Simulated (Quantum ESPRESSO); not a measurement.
# Short convergence ladders for Mo2Rh (Fmm2, 3 atoms in the cell)

```xyz
3
Lattice="1.8697 0.0000 6.1902 1.8697 1.9678 0.0000 0.0000 1.9678 6.1902" Properties=species:S:1:pos:R:3 pbc="T T T"
Mo    -1.8697     1.9678    -4.2665
Mo    -1.8697     1.9678    -8.1639
Rh     0.0000     0.0000     0.0000
```

Base method: PBEsol, GBRV 1.5 ultrasoft (PBESOL) pseudopotentials (plane waves; Quantum ESPRESSO).

Base settings: ecutwfc = 40 Ry; ecutrho = 320 Ry; occupations = smearing; smearing = gaussian; degauss = 0.0073499 Ry; potentials = {Mo: mo_pbesol_v1.uspp.F.UPF, Rh: rh_pbesol_v1.4.uspp.F.UPF}; K_POINTS = automatic 4 4 4 0 0 0; conv_thr = 1e-10 Ry; mixing_beta = 0.3.

The count of work is k-points × plane waves × bands × iterations; it is no time. Core times come from one kind of shared machine, to one figure; runs under 30 s give none.

**The cutoff for other potential files**

Level: DFT, PBEsol, plane waves, SSSP 1.1.2 precision (PBE) pseudopotentials.

In this ladder: ecutrho = default; pseudopotentials = {Mo: Mo_ONCV_PBE-1.0.oncvpsp.upf, Rh: Rh_ONCV_PBE-1.0.oncvpsp.upf}; input_dft = pbesol.

The second cell is the first with its lattice scaled by 0.98.

The mesh stays at the base's, so the ladder's end is converged at best in this setting alone.

Only quantities that move along the ladder and can be compared are tabulated.

```tsv
ecutwfc	free energy less the last step's (meV/atom)	energy of the compressed cell less the first (meV/atom)	pressure (GPa)	count of work / last	core time / last (rough)
34 Ry	16.90	14.10	-6.30	0.11	–
41 Ry	11.87	13.80	-6.14	0.14	0.2
52 Ry	9.34	13.68	-6.15	0.21	0.2
75 Ry	0.15	13.38	-6.08	0.35	0.4
112 Ry	0.01	13.38	-6.06	0.64	1
150 Ry	0.00	13.38	-6.06	1.0	1
```

Coarsest ecutwfc that holds the pressure within 0.2 GPa of the last step, with all finer ones: 41 Ry, at 0.14 of the last step's count of work and about 0.2 of the last step's time; the step before is off by 0.23 GPa.

Coarsest ecutwfc that holds the free energy within 0.5 meV/atom of the last step, with all finer ones: 75 Ry, at 0.35 of the last step's count of work and about 0.4 of the last step's time; the step before is off by 9.3 meV/atom.

Coarsest ecutwfc that holds the energy of the compressed cell less the first within 0.5 meV/atom of the last step, with all finer ones: 41 Ry, at 0.14 of the last step's count of work and about 0.2 of the last step's time; the step before is off by 0.72 meV/atom.

The energy difference between the two cells stays within 1 meV/atom of the last step's from 34 Ry on, the total only from 75 Ry on: much of the error is common to both cells and cancels.

**The density cutoff**

The second cell is the first with its lattice scaled by 0.98.

The mesh stays at the base's, so the ladder's end is converged at best in this setting alone.

Only quantities that move along the ladder and can be compared are tabulated.

```csv
ecutrho,free energy less the last step's (meV/atom),energy of the compressed cell less the first (meV/atom),pressure (GPa),largest difference of a force vector from the last step's (eV/Å),core time / last (rough)
80 Ry,-21.18,14.24,-4.82,0.013,–
160 Ry,-1.78,12.18,-6.94,0.001,0.4
240 Ry,-0.50,12.19,-6.96,0.001,0.6
320 Ry,-0.01,12.15,-7.01,0.000,0.7
640 Ry,0.00,12.14,-7.01,0.000,1
```

Coarsest ecutrho that holds the pressure within 0.5 GPa of the last step, with all finer ones: 160 Ry, at about 0.4 of the last step's time; the step before is off by 2.2 GPa.

Coarsest ecutrho that holds the energy of the compressed cell less the first within 0.5 meV/atom of the last step, with all finer ones: 160 Ry, at about 0.4 of the last step's time; the step before is off by 2.1 meV/atom.

Coarsest ecutrho that holds the free energy within 2 meV/atom of the last step, with all finer ones: 160 Ry, at about 0.4 of the last step's time; the step before is off by 21 meV/atom.

The energy difference between the two cells stays within 1 meV/atom of the last step's from 160 Ry on, the total only from 240 Ry on: much of the error is common to both cells and cancels.

On the base run: the starting cell comes from a database of computed structures (which also holds hypothetical and non-ambient phases and stackings), without a prior relaxation at this level. Its lattice was rescaled by up to half a per cent. One atom was moved a little off its site on purpose. Spin polarisation is off. In the base run, with a pressure of about -7 GPa the cell is away from its equilibrium volume at this level. Without a gap this mesh is coarse (it stands for a supercell whose shortest vector is 11 Å).
